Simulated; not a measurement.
The reference is YN in the rock salt structure (space group Fm-3m, No. 225; a = 4.8562 Å). Axes: x, y, z lie along the cube axes.

Level of theory: Kohn–Sham DFT with the PBEsol functional, run with PAW and 420 eV plane waves, scalar-relativistic without spin-orbit coupling.

For the base:

```
Quantity                         Value
-----------------------------  -------
Band gap                       0.08 eV
Pressure                       0.0 GPa
Shortest interatomic distance  2.428 Å
```

The change: uniaxial strain ε_yy = −5.35 %, all other strain components held at zero; the atoms relax in the strained cell.

Predict the new band gap, pressure, energy relative to the base and shortest interatomic distance.

The band gap changes from 0.08 eV to zero; the pressure (mean of the normal stresses, compression positive) goes from zero to 11.9 GPa; the energy goes up by 55 meV/atom; the shortest interatomic distance shrinks by 0.130 Å to 2.298 Å.

The mesh was chosen for an insulator and is coarse for the gapless case. No phonon test of stability was made. The base started in P3_121 and relaxed to Fm-3m at this level. The final runs are not spin-polarised. The zero or small gap of YN can change with the level of theory.
